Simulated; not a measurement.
**A computed series for Mg2Si: pressure series**

Start from Mg$_{2}$Si (space group Fm-3m, No. 225).

Mg2Si is modelled in the cubic space group Fm-3m (No. 225), Pearson symbol cF12. Lattice parameters: a = 6.3379 Å, b = 6.3379 Å, c = 6.3379 Å, α = 90.00°, β = 90.00°, γ = 90.00°. Si on 4a has 8 Mg at 2.744 Å (cubic). Mg on 8c is surrounded by 4 Si at 2.744 Å (tetrahedral). (Neighbours: up to the widest gap in distance over summed covalent radii, below 1.35, at either atom; cation-cation and far metal-metal contacts left out.)
(The calculation used a cell of 3 atoms; values per cell refer to that cell.)

Cell and atoms are relaxed at each pressure.

Calculations: r2SCAN (PAW, spin-orbit coupling left out).

| variant | shortest interatomic distance | band gap | electron mass |
|---|---|---|---|
| base | 2.744 Å | 0.45 eV | 0.56 mₑ along k, 0.19 mₑ across (at X) |
| pressure −2 GPa | 2.779 Å | … | 0.56 mₑ along k, 0.20 mₑ across (at X) |
| pressure −1 GPa | … | 0.47 eV | 0.56 mₑ along k, 0.19 mₑ across (at X) |
| pressure 0.9 GPa | 2.731 Å | 0.43 eV | 0.56 mₑ along k, 0.19 mₑ across (at X) |
| pressure 2.1 GPa | 2.714 Å | 0.41 eV | 0.56 mₑ along k, 0.19 mₑ across (at X) |
| pressure 4.5 GPa | … | 0.37 eV | 0.57 mₑ along k, 0.19 mₑ across (at X) |
| pressure 9 GPa | 2.635 Å | 0.29 eV | 0.57 mₑ along k, 0.18 mₑ across (at X) |
| pressure 15 GPa | 2.584 Å | 0.20 eV | 0.57 mₑ along k, 0.18 mₑ across (at X) |
| pressure 22.5 GPa | 2.532 Å | 0.10 eV | 0.58 mₑ along k, 0.17 mₑ across (at X) |
| pressure 30 GPa | 2.490 Å | zero | – |

**Question.** Complete the table.

**Answer.** 
- pressure −2 GPa, band gap: 0.49 eV
- pressure −1 GPa, shortest interatomic distance: 2.761 Å
- pressure 4.5 GPa, shortest interatomic distance: 2.683 Å

Load acts through the strain it causes; cell and atoms are relaxed under it. Masses are band curvatures over ±0.01 Å⁻¹ around the edge. Along k means along the line from Γ to the band edge. Stability against distortions was not tested. No other phases were tried under pressure. All final runs are without spin polarisation. Gaps under 0.05 eV, about the width of the smearing, are given as zero. The zero or small gap of Mg2Si under pressure 9 GPa, Mg2Si under pressure 15 GPa, Mg2Si under pressure 22.5 GPa and Mg2Si under pressure 30 GPa can change with the level of theory.
